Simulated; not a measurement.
A periodic model of liquid or glassy (it is in mid-quench) Si$_{30}$N$_{40}$Ta: The frame is taken from the quench, at a set temperature of 2392 K (mean kinetic temperature of the ramp that ends there 2739 K), run with the CHGNet potential and a short-range wall. N atoms were pushed apart under 1.9 Å during the dynamics, to hinder bonds among them. The volume is set by the preparation, not predicted. It is a model cell: composition and starting density were chosen by hand, and all elements were melted together. Formal charges leave 5 electrons over. Levels lie close to the Fermi energy in this frame, and no moments were tried. The stretch lasted under a few ps.

```yaml
crystal:
  lattice:
    - [9.29299, 0.00000, 0.00000]
    - [0.00000, 9.29299, 0.00000]
    - [0.00000, 0.00000, 9.29299]
  atoms:
    - { symbol: Si, position: [0.64665, 0.00612, 0.70819] }
    - { symbol: Si, position: [0.77270, 0.42049, 0.76669] }
    - { symbol: Si, position: [0.96961, 0.64480, 0.87217] }
    - { symbol: Si, position: [0.92012, 0.40287, 0.45514] }
    - { symbol: Si, position: [0.42887, 0.39407, 0.10052] }
    - { symbol: Si, position: [0.95882, 0.37443, 0.03406] }
    - { symbol: Si, position: [0.47216, 0.64745, 0.06501] }
    - { symbol: Si, position: [0.48623, 0.34083, 0.64129] }
    - { symbol: Si, position: [0.21467, 0.23729, 0.82443] }
    - { symbol: Si, position: [0.37574, 0.16072, 0.11280] }
    - { symbol: Si, position: [0.14714, 0.74227, 0.48808] }
    - { symbol: Si, position: [0.56608, 0.83811, 0.46572] }
    - { symbol: Si, position: [0.68159, 0.19920, 0.01056] }
    - { symbol: Si, position: [0.87548, 0.13960, 0.27725] }
    - { symbol: Si, position: [0.84991, 0.70295, 0.33429] }
    - { symbol: Si, position: [0.62501, 0.41399, 0.32973] }
    - { symbol: Si, position: [0.44541, 0.92494, 0.93997] }
    - { symbol: Si, position: [0.69293, 0.93059, 0.18038] }
    - { symbol: Si, position: [0.90582, 0.95537, 0.05271] }
    - { symbol: Si, position: [0.20717, 0.46872, 0.62337] }
    - { symbol: Si, position: [0.12713, 0.60036, 0.20394] }
    - { symbol: Si, position: [0.88983, 0.90439, 0.52585] }
    - { symbol: Si, position: [0.59840, 0.65394, 0.75255] }
    - { symbol: Si, position: [0.10696, 0.93100, 0.77215] }
    - { symbol: Si, position: [0.37973, 0.83713, 0.24130] }
    - { symbol: Si, position: [0.39018, 0.55639, 0.37222] }
    - { symbol: Si, position: [0.95737, 0.19007, 0.67420] }
    - { symbol: Si, position: [0.12979, 0.04261, 0.27301] }
    - { symbol: Si, position: [0.13285, 0.32750, 0.29744] }
    - { symbol: Si, position: [0.59126, 0.13656, 0.43391] }
    - { symbol: N, position: [0.27385, 0.63693, 0.54655] }
    - { symbol: N, position: [0.26182, 0.17349, 0.24779] }
    - { symbol: N, position: [0.26267, 0.89984, 0.35964] }
    - { symbol: N, position: [0.86092, 0.34550, 0.62277] }
    - { symbol: N, position: [0.41292, 0.95191, 0.10049] }
    - { symbol: N, position: [0.56640, 0.09040, 0.88969] }
    - { symbol: N, position: [0.04152, 0.57065, 0.03574] }
    - { symbol: N, position: [0.42780, 0.54150, 0.92013] }
    - { symbol: N, position: [0.49095, 0.70837, 0.35233] }
    - { symbol: N, position: [0.27070, 0.29361, 0.99892] }
    - { symbol: N, position: [0.54718, 0.52783, 0.18586] }
    - { symbol: N, position: [0.57255, 0.84983, 0.64312] }
    - { symbol: N, position: [0.30873, 0.34843, 0.71252] }
    - { symbol: N, position: [0.10681, 0.35451, 0.46846] }
    - { symbol: N, position: [0.28675, 0.89287, 0.83475] }
    - { symbol: N, position: [0.82956, 0.99748, 0.69989] }
    - { symbol: N, position: [0.77917, 0.35492, 0.96365] }
    - { symbol: N, position: [0.03487, 0.82248, 0.60520] }
    - { symbol: N, position: [0.52177, 0.98630, 0.33724] }
    - { symbol: N, position: [0.01752, 0.25079, 0.86733] }
    - { symbol: N, position: [0.77840, 0.08274, 0.12694] }
    - { symbol: N, position: [0.29121, 0.67452, 0.14432] }
    - { symbol: N, position: [0.80764, 0.61486, 0.79435] }
    - { symbol: N, position: [0.96555, 0.03983, 0.40983] }
    - { symbol: N, position: [0.59733, 0.44946, 0.73396] }
    - { symbol: N, position: [0.25789, 0.47506, 0.24120] }
    - { symbol: N, position: [0.55563, 0.78308, 0.93049] }
    - { symbol: N, position: [0.04894, 0.02295, 0.14389] }
    - { symbol: N, position: [0.02582, 0.82810, 0.92113] }
    - { symbol: N, position: [0.57484, 0.14887, 0.61033] }
    - { symbol: N, position: [0.81341, 0.51643, 0.35611] }
    - { symbol: N, position: [0.77754, 0.81086, 0.43495] }
    - { symbol: N, position: [0.96773, 0.27472, 0.20130] }
    - { symbol: N, position: [0.54736, 0.23791, 0.12697] }
    - { symbol: N, position: [0.73749, 0.25384, 0.38682] }
    - { symbol: N, position: [0.47849, 0.41577, 0.45177] }
    - { symbol: N, position: [0.04030, 0.69254, 0.33254] }
    - { symbol: N, position: [0.12109, 0.57127, 0.77163] }
    - { symbol: N, position: [0.80018, 0.78413, 0.13013] }
    - { symbol: N, position: [0.13871, 0.10687, 0.70437] }
    - { symbol: Ta, position: [0.26878, 0.68338, 0.90921] }
```

The numbers are results of PBE, scalar-relativistic without spin-orbit coupling (plane waves to 420 eV, PAW), not measurements. Sampling: the zone centre alone; Fermi-Dirac width 0.1 eV; no spin polarisation, though the count of electrons is odd. One k-point is coarse where levels lie close to the Fermi energy, as here: forces can move by some tenths of an eV/Å on a denser mesh.

### Question
What static pressure (without the ions' kinetic part) does the frame have on this sampling and cutoff?

### Answer
0.25 GPa

### Question
What forces act on the atoms?

### Answer

```json
[
 {"atom": "Si1", "Fx": "-1.32", "Fy": "2.46", "Fz": "2.28"},
 {"atom": "Si2", "Fx": "0.25", "Fy": "2.22", "Fz": "2.62"},
 {"atom": "Si3", "Fx": "1.48", "Fy": "2.06", "Fz": "-0.73"},
 {"atom": "Si4", "Fx": "-1.95", "Fy": "-0.83", "Fz": "0.75"},
 {"atom": "Si5", "Fx": "-0.78", "Fy": "2.75", "Fz": "-3.76"},
 {"atom": "Si6", "Fx": "0.60", "Fy": "-1.98", "Fz": "-3.04"},
 {"atom": "Si7", "Fx": "3.53", "Fy": "1.45", "Fz": "-0.34"},
 {"atom": "Si8", "Fx": "0.40", "Fy": "-1.72", "Fz": "-0.58"},
 {"atom": "Si9", "Fx": "-3.41", "Fy": "0.37", "Fz": "2.18"},
 {"atom": "Si10", "Fx": "-1.63", "Fy": "-4.31", "Fz": "-1.58"},
 {"atom": "Si11", "Fx": "0.03", "Fy": "4.24", "Fz": "-3.34"},
 {"atom": "Si12", "Fx": "0.64", "Fy": "-0.21", "Fz": "-2.00"},
 {"atom": "Si13", "Fx": "-1.43", "Fy": "-0.26", "Fz": "-3.05"},
 {"atom": "Si14", "Fx": "-0.74", "Fy": "0.74", "Fz": "2.52"},
 {"atom": "Si15", "Fx": "2.85", "Fy": "-5.67", "Fz": "-7.20"},
 {"atom": "Si16", "Fx": "3.50", "Fy": "0.42", "Fz": "-0.02"},
 {"atom": "Si17", "Fx": "1.50", "Fy": "2.09", "Fz": "-7.19"},
 {"atom": "Si18", "Fx": "-4.58", "Fy": "-3.76", "Fz": "1.28"},
 {"atom": "Si19", "Fx": "5.01", "Fy": "-3.85", "Fz": "-2.47"},
 {"atom": "Si20", "Fx": "-2.26", "Fy": "3.32", "Fz": "1.05"},
 {"atom": "Si21", "Fx": "0.04", "Fy": "1.36", "Fz": "-3.04"},
 {"atom": "Si22", "Fx": "2.65", "Fy": "4.74", "Fz": "4.38"},
 {"atom": "Si23", "Fx": "0.57", "Fy": "1.11", "Fz": "2.33"},
 {"atom": "Si24", "Fx": "0.79", "Fy": "-1.20", "Fz": "-0.57"},
 {"atom": "Si25", "Fx": "-0.42", "Fy": "-0.14", "Fz": "1.08"},
 {"atom": "Si26", "Fx": "-1.63", "Fy": "0.96", "Fz": "1.39"},
 {"atom": "Si27", "Fx": "0.74", "Fy": "-1.92", "Fz": "4.06"},
 {"atom": "Si28", "Fx": "9.57", "Fy": "-2.95", "Fz": "12.22"},
 {"atom": "Si29", "Fx": "4.60", "Fy": "-2.02", "Fz": "-4.37"},
 {"atom": "Si30", "Fx": "0.18", "Fy": "-0.38", "Fz": "-1.55"},
 {"atom": "N31", "Fx": "2.34", "Fy": "-5.35", "Fz": "-1.55"},
 {"atom": "N32", "Fx": "-2.98", "Fy": "1.83", "Fz": "4.13"},
 {"atom": "N33", "Fx": "-4.72", "Fy": "-0.19", "Fz": "1.63"},
 {"atom": "N34", "Fx": "1.37", "Fy": "-0.63", "Fz": "0.29"},
 {"atom": "N35", "Fx": "-1.97", "Fy": "4.28", "Fz": "4.79"},
 {"atom": "N36", "Fx": "1.51", "Fy": "-1.67", "Fz": "-1.05"},
 {"atom": "N37", "Fx": "-1.16", "Fy": "-2.87", "Fz": "1.67"},
 {"atom": "N38", "Fx": "-0.78", "Fy": "-1.41", "Fz": "2.45"},
 {"atom": "N39", "Fx": "0.00", "Fy": "3.00", "Fz": "1.21"},
 {"atom": "N40", "Fx": "3.08", "Fy": "-2.20", "Fz": "1.11"},
 {"atom": "N41", "Fx": "-0.21", "Fy": "-3.80", "Fz": "0.61"},
 {"atom": "N42", "Fx": "-0.03", "Fy": "-0.83", "Fz": "0.91"},
 {"atom": "N43", "Fx": "2.31", "Fy": "0.08", "Fz": "-2.53"},
 {"atom": "N44", "Fx": "-2.11", "Fy": "1.90", "Fz": "3.52"},
 {"atom": "N45", "Fx": "0.58", "Fy": "-0.95", "Fz": "0.30"},
 {"atom": "N46", "Fx": "1.94", "Fy": "1.64", "Fz": "-2.45"},
 {"atom": "N47", "Fx": "-0.61", "Fy": "-0.61", "Fz": "-0.74"},
 {"atom": "N48", "Fx": "1.10", "Fy": "0.74", "Fz": "0.89"},
 {"atom": "N49", "Fx": "4.29", "Fy": "-0.28", "Fz": "1.88"},
 {"atom": "N50", "Fx": "1.17", "Fy": "2.29", "Fz": "0.93"},
 {"atom": "N51", "Fx": "-0.35", "Fy": "0.45", "Fz": "-0.61"},
 {"atom": "N52", "Fx": "2.01", "Fy": "5.87", "Fz": "-2.73"},
 {"atom": "N53", "Fx": "-1.59", "Fy": "-1.96", "Fz": "-0.50"},
 {"atom": "N54", "Fx": "0.01", "Fy": "1.57", "Fz": "-0.66"},
 {"atom": "N55", "Fx": "-0.16", "Fy": "0.12", "Fz": "-1.15"},
 {"atom": "N56", "Fx": "-0.77", "Fy": "-4.89", "Fz": "2.75"},
 {"atom": "N57", "Fx": "0.12", "Fy": "-3.39", "Fz": "0.47"},
 {"atom": "N58", "Fx": "-8.37", "Fy": "-2.95", "Fz": "-11.00"},
 {"atom": "N59", "Fx": "-0.77", "Fy": "0.10", "Fz": "-1.46"},
 {"atom": "N60", "Fx": "-2.01", "Fy": "2.80", "Fz": "0.77"},
 {"atom": "N61", "Fx": "-2.00", "Fy": "0.75", "Fz": "0.16"},
 {"atom": "N62", "Fx": "-5.81", "Fy": "2.20", "Fz": "2.84"},
 {"atom": "N63", "Fx": "2.66", "Fy": "4.65", "Fz": "0.11"},
 {"atom": "N64", "Fx": "-3.55", "Fy": "2.25", "Fz": "1.49"},
 {"atom": "N65", "Fx": "-0.67", "Fy": "-0.53", "Fz": "-2.69"},
 {"atom": "N66", "Fx": "1.25", "Fy": "-1.01", "Fz": "0.69"},
 {"atom": "N67", "Fx": "-0.39", "Fy": "-0.05", "Fz": "1.51"},
 {"atom": "N68", "Fx": "0.37", "Fy": "0.00", "Fz": "-0.10"},
 {"atom": "N69", "Fx": "0.76", "Fy": "2.33", "Fz": "2.51"},
 {"atom": "N70", "Fx": "-0.72", "Fy": "-2.04", "Fz": "-1.15"},
 {"atom": "Ta71", "Fx": "-3.96", "Fy": "-0.33", "Fz": "-2.57"}
]
```
(forces in eV/Å)
